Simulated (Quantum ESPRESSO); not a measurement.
## Input and output of a self-consistent single point for Mg14NbSn (Amm2, 16 atoms in the cell) (Quantum ESPRESSO)

Method: PBEsol, GBRV 1.5 ultrasoft (PBESOL) pseudopotentials (plane waves; Quantum ESPRESSO).

This input was run:

```fortran
&CONTROL
    calculation = 'scf',
    prefix = 'run',
    outdir = './tmp/',
    pseudo_dir = './',
    tprnfor = .true.,
    tstress = .true.,
/
&SYSTEM
    ibrav = 0,
    nat = 16,
    ntyp = 3,
    ecutwfc = 40,
    ecutrho = 320,
    occupations = 'smearing',
    smearing = 'marzari-vanderbilt',
    degauss = 0.0147,
/
&ELECTRONS
    conv_thr = 1.0d-10,
    mixing_beta = 0.3,
/
ATOMIC_SPECIES
Mg    24.3050  mg_pbesol_v1.4.uspp.F.UPF
Nb    92.9064  nb_pbesol_v1.uspp.F.UPF
Sn   118.7100  sn_pbesol_v1.4.uspp.F.UPF
ATOMIC_POSITIONS {crystal}
Mg    0.0000000000    0.1666800000    0.1666800000
Mg    0.0000000000    0.6669300000    0.6669300000
Mg    0.5000000000    0.1648700000    0.6677100000
Mg    0.5000000000    0.6677100000    0.1648700000
Mg    0.0000000000    0.1667800000    0.6673600000
Mg    0.0000000000    0.6673600000    0.1667800000
Mg    0.2525800000    0.3402500000    0.8285500000
Mg    0.7474200000    0.8285500000    0.3402500000
Mg    0.7474200000    0.3402500000    0.8285500000
Mg    0.2525800000    0.8285500000    0.3402500000
Mg    0.2469900000    0.3339900000    0.3339900000
Mg    0.7530100000    0.3339900000    0.3339900000
Mg    0.2531800000    0.8294300000    0.8294300000
Mg    0.7468200000    0.8294300000    0.8294300000
Nb    0.5000000000    0.6672900000    0.6672900000
Sn    0.5000000000    0.1679200000    0.1679200000
K_POINTS {automatic}
3 4 4  1 1 1
CELL_PARAMETERS {bohr}
  19.3005854930     0.0000000000     0.0000000000
   0.0000000000     5.8600066974    10.3626250092
   0.0000000000    -5.8600066974    10.3626250092
```

Output, abridged:

```
     Message from routine setup:
     using ibrav=0 with symmetry is DISCOURAGED, use correct ibrav instead
     G-vector sticks info
     --------------------
     sticks:   dense  smooth     PW     G-vecs:    dense   smooth      PW
     Sum        5843    2911    833               226567    80031   12239

     bravais-lattice index     =            0
     lattice parameter (alat)  =      19.3006  a.u.
     unit-cell volume          =    2344.0581 (a.u.)^3
     number of atoms/cell      =           16
     number of atomic types    =            3
     number of electrons       =       167.00
     number of Kohn-Sham states=          101
     kinetic-energy cutoff     =      40.0000  Ry
     charge density cutoff     =     320.0000  Ry
     scf convergence threshold =      1.0E-10
     mixing beta               =       0.3000
     number of iterations used =            8  plain     mixing
     Exchange-correlation= SLA  PW   PSX  PSC
                           (   1   4  10   8   0   0   0)

     crystal axes: (cart. coord. in units of alat)
               a(1) = (   1.000000   0.000000   0.000000 )
               a(2) = (   0.000000   0.303618   0.536907 )
               a(3) = (   0.000000  -0.303618   0.536907 )

     reciprocal axes: (cart. coord. in units 2 pi/alat)
               b(1) = (  1.000000  0.000000 -0.000000 )
               b(2) = ( -0.000000  1.646806  0.931259 )
               b(3) = (  0.000000 -1.646806  0.931259 )

     ./mg_pbesol_v1.4.uspp.F.UPF
     Pseudo is Ultrasoft, Zval = 10.0
     Using radial grid of  821 points,  7 beta functions with:
     Q(r) pseudized with  8 coefficients,  rinner =    1.200   1.200   1.200
                                                       1.200   1.200

     ./nb_pbesol_v1.uspp.F.UPF
     Pseudo is Ultrasoft + core correction, Zval = 13.0
     Using radial grid of  887 points,  6 beta functions with:
   [... lines left out ...]
                       cart. coord. in units 2pi/alat
        k(    1) = (   0.1666667   0.0000000   0.2328149), wk =   0.1666667
        k(    2) = (   0.1666667  -0.4117014   0.4656297), wk =   0.3333333
        k(    3) = (   0.1666667   0.8234029  -0.2328149), wk =   0.3333333
        k(    4) = (   0.1666667   0.4117014   0.0000000), wk =   0.1666667
        k(    5) = (   0.1666667   0.0000000   0.6984446), wk =   0.1666667
        k(    6) = (   0.1666667   1.2351043   0.0000000), wk =   0.1666667
        k(    7) = (  -0.5000000   0.0000000   0.2328149), wk =   0.0833333
        k(    8) = (  -0.5000000  -0.4117014   0.4656297), wk =   0.1666667
        k(    9) = (  -0.5000000   0.8234029  -0.2328149), wk =   0.1666667
        k(   10) = (  -0.5000000   0.4117014   0.0000000), wk =   0.0833333
        k(   11) = (  -0.5000000   0.0000000   0.6984446), wk =   0.0833333
        k(   12) = (  -0.5000000   1.2351043   0.0000000), wk =   0.0833333

     Dense  grid:   226567 G-vectors     FFT dimensions: ( 120,  72,  72)

     Smooth grid:    80031 G-vectors     FFT dimensions: (  80,  48,  48)

     Initial potential from superposition of free atoms

     starting charge     161.7943, renormalised to     167.0000
     Self-consistent Calculation

     iteration #  1     ecut=    40.00 Ry     beta= 0.30
     Davidson diagonalization with overlap
     ethr =  1.00E-02,  avg # of iterations =  6.1

     total energy              =   -2028.47945951 Ry
     estimated scf accuracy    <       3.48117837 Ry

     iteration #  2     ecut=    40.00 Ry     beta= 0.30
     Davidson diagonalization with overlap
     ethr =  2.08E-03,  avg # of iterations =  2.8

     total energy              =   -2028.28015158 Ry
     estimated scf accuracy    <       2.20212163 Ry

     iteration #  3     ecut=    40.00 Ry     beta= 0.30
     Davidson diagonalization with overlap
     ethr =  1.32E-03,  avg # of iterations =  2.0

     total energy              =   -2028.20028879 Ry
     estimated scf accuracy    <       3.85908210 Ry

   [... 11 blocks of this kind left out ...]

     iteration # 15     ecut=    40.00 Ry     beta= 0.30
     Davidson diagonalization with overlap
     ethr =  5.43E-13,  avg # of iterations =  3.0

     total energy              =   -2028.42655302 Ry
     estimated scf accuracy    <          1.2E-10 Ry

     iteration # 16     ecut=    40.00 Ry     beta= 0.30
     Davidson diagonalization with overlap
     ethr =  1.00E-13,  avg # of iterations =  3.0
     End of self-consistent calculation

          k = 0.1667 0.0000 0.2328 ( 10019 PWs)   bands (ev):

   -68.9164 -68.9163 -68.7856 -68.7839 -68.7818 -68.7644 -68.6528 -68.6528
   -68.6512 -68.6512 -68.5642 -68.5626 -68.5291 -68.5291 -48.0505 -35.8826
   -35.8825 -35.8790 -35.8788 -35.8774 -35.8773 -35.7685 -35.7592 -35.7562
   -35.7535 -35.7444 -35.7419 -35.7400 -35.7375 -35.7366 -35.7292 -35.7221
   -35.7192 -35.6367 -35.6362 -35.6251 -35.6247 -35.6228 -35.6225 -35.6197
   -35.6196 -35.6010 -35.6006 -35.5911 -35.5911 -35.5549 -35.5450 -35.5423
   -35.5390 -35.5035 -35.5035 -35.5025 -35.5002 -35.4941 -35.4855 -35.4742
   -35.4737 -24.1998 -24.1028 -24.0799 -14.3710 -14.3629 -14.2877 -14.2735
   -14.2717  -1.5605   0.3125   1.2954   2.5670   3.6424   3.9830   4.1623
     4.3200   4.6028   4.8276   4.8732   4.9565   5.2787   5.4343   5.5248
     5.7392   5.9594   6.0428   6.2303   6.3916   6.4997   7.1761   7.3677
     7.6567   7.8385   8.0267   8.2226   8.3818   8.7559   9.2564   9.6242
     9.6778   9.8663  10.0154  10.7603  10.9984

          k = 0.1667-0.4117 0.4656 ( 10014 PWs)   bands (ev):

   -68.9164 -68.9163 -68.7853 -68.7841 -68.7819 -68.7644 -68.6526 -68.6526
   -68.6515 -68.6514 -68.5639 -68.5629 -68.5291 -68.5291 -48.0505 -35.8825
   -35.8824 -35.8787 -35.8786 -35.8772 -35.8771 -35.7644 -35.7558 -35.7534
   -35.7533 -35.7462 -35.7417 -35.7416 -35.7403 -35.7362 -35.7315 -35.7222
   -35.7219 -35.6340 -35.6336 -35.6247 -35.6244 -35.6231 -35.6228 -35.6215
   -35.6215 -35.5999 -35.5996 -35.5928 -35.5927 -35.5523 -35.5447 -35.5427
   -35.5410 -35.5040 -35.5033 -35.5028 -35.5004 -35.4934 -35.4872 -35.4743
   -35.4738 -24.2009 -24.1031 -24.0799 -14.3708 -14.3629 -14.2875 -14.2712
   -14.2696  -1.2938   0.7113   1.5449   2.1470   2.4876   2.9541   3.4807
     3.7621   4.0799   4.2567   4.6789   5.2119   5.3032   5.7742   5.8873
     6.1501   6.4099   6.6688   6.7670   6.8959   7.1388   7.6952   7.9788
     8.1021   8.3394   8.6825   8.7569   9.0019   9.2431   9.4696   9.7353
     9.8436   9.9723  10.3005  10.6724  10.9669

   [... 10 blocks of this kind left out ...]

     the Fermi energy is     6.8338 ev

   [... lines left out ...]
!    total energy              =   -2028.42655302 Ry
   [... lines left out ...]
     atom    4 type  1   force =     0.00000000   -0.00042534    0.00047568
     atom    5 type  1   force =     0.00000000   -0.00111748    0.00120457
     atom    6 type  1   force =     0.00000000    0.00111748    0.00120457
     atom    7 type  1   force =     0.00598959    0.00051276   -0.00084011
     atom    8 type  1   force =    -0.00598959   -0.00051276   -0.00084011
     atom    9 type  1   force =    -0.00598959    0.00051276   -0.00084011
     atom   10 type  1   force =     0.00598959   -0.00051276   -0.00084011
     atom   11 type  1   force =     0.00311773    0.00000000    0.00049237
     atom   12 type  1   force =    -0.00311773    0.00000000    0.00049237
     atom   13 type  1   force =     0.00461585    0.00000000   -0.00112502
     atom   14 type  1   force =    -0.00461585    0.00000000   -0.00112502
     atom   15 type  2   force =     0.00000000    0.00000000   -0.00084966
     atom   16 type  3   force =     0.00000000    0.00000000    0.00198915

     Total force =     0.014957     Total SCF correction =     0.000005

          total   stress  (Ry/bohr**3)                   (kbar)     P=       -4.64
  -0.00001546   0.00000000   0.00000000           -2.27        0.00        0.00
   0.00000000  -0.00000216  -0.00000000            0.00       -0.32       -0.00
   0.00000000  -0.00000000  -0.00007705            0.00       -0.00      -11.33

   JOB DONE.
```

The run converged in 16 iterations.

The starting cell comes from a database of computed structures (which also holds hypothetical and non-ambient phases and stackings), without a prior relaxation at this level. Its lattice was rescaled by a random factor within 2.5 % of one. Spin polarisation is off.

Cost on one core of a shared machine: roughly 8 min.
